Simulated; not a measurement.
**A computed series for PbSe: point defects**

The reference is an 8-atom supercell of PbSe in the rock salt structure (space group Fm-3m, No. 225; a = 6.1777 Å) at its relaxed geometry.

One neutral defect a cell, atoms relaxed at fixed cell.

Method: r2SCAN, without spin-orbit coupling, earlier PAW set.

```tsv
change	pressure	largest displacement of a host atom from its site in the perfect cell
perfect supercell	0.1 GPa	–
Se vacancy, symmetric start	-1.6 GPa	0.00 Å
Pt on a Pb site	0.2 GPa	?
H interstitial (started 2.68 Å from the nearest host atom)	?	0.12 Å
Se interstitial (started 2.68 Å from the nearest host atom), symmetric start	9.0 GPa	0.24 Å
Sn on a Pb site	?	?
```

Question: What belongs in the blanks?

Answer: 
- Pt on a Pb site, largest displacement of a host atom from its site in the perfect cell: 0.58 Å
- H interstitial (started 2.68 Å from the nearest host atom), pressure: 0.5 GPa
- Sn on a Pb site, pressure: -0.1 GPa
- Sn on a Pb site, largest displacement of a host atom from its site in the perfect cell: 0.17 Å

The cell is small, so the values are those of an ordered compound at a high defect concentration; dilute-limit values will differ. The mesh was chosen for an insulator and is coarse for the gapless case. Defects with a symmetric start kept the site's symmetry and may sit on a saddle; the others started slightly shaken. For the Se vacancy, symmetry holds every atom of this small cell in place (each neighbouring Pb lies midway between two vacancies), so its 0.00 Å does not show that atoms around an isolated vacancy stay put. Seeded moments were not kept for Pt on a Pb site, Se interstitial (started 2.68 Å from the nearest host atom) and Sn on a Pb site.
